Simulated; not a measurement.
# Fe₂As (space group P4/nmm, No. 129; ferromagnetic)

```cif
data_As2Fe4
_chemical_formula_sum 'Fe4 As2'
_space_group_name_H-M_alt 'P4/nmm :1'
_space_group_IT_number 129
_space_group_name_Hall 'P 4ab 2ab -1ab'
_cell_length_a 3.57004
_cell_length_b 3.57004
_cell_length_c 5.76532
_cell_angle_alpha 90.000
_cell_angle_beta 90.000
_cell_angle_gamma 90.000
loop_
_space_group_symop_operation_xyz
  'x, y, z'
  '-y+1/2, x+1/2, z'
  '-x, -y, z'
  'y+1/2, -x+1/2, z'
  'x+1/2, -y+1/2, -z'
  '-y, -x, -z'
  '-x+1/2, y+1/2, -z'
  'y, x, -z'
  '-x+1/2, -y+1/2, -z'
  'y, -x, -z'
  'x+1/2, y+1/2, -z'
  '-y, x, -z'
  '-x, y, z'
  'y+1/2, x+1/2, z'
  'x, -y, z'
  '-y+1/2, -x+1/2, z'
loop_
_atom_site_label
_atom_site_type_symbol
_atom_site_symmetry_multiplicity
_atom_site_Wyckoff_symbol
_atom_site_fract_x
_atom_site_fract_y
_atom_site_fract_z
_atom_site_occupancy
Fe1 Fe 2 c 0.50000 0.00000 0.32302 1
Fe2 Fe 2 a 0.00000 0.00000 0.00000 1
As1 As 2 c 0.00000 0.50000 0.26862 1
```

Computed with PBEsol (PAW; 420 eV plane waves; no spin-orbit coupling). k-mesh 13×13×8 (Γ-centred); smearing 0.05 eV (Fermi–Dirac).

* **Volume per atom**: 12.25 Å³
* **Density**: 8.43 g/cm³
* **Band gap**: zero
* **Magnetic state**: ferromagnetic
* **Total energy**: -4570.362 eV/atom (σ→0; compares only within this code and set-up)

The magnetic state is the one reached from the starting moments; the real material's order can differ, and small cells can't hold many antiferromagnetic ones. Whether these cells are dynamically stable was not tested.
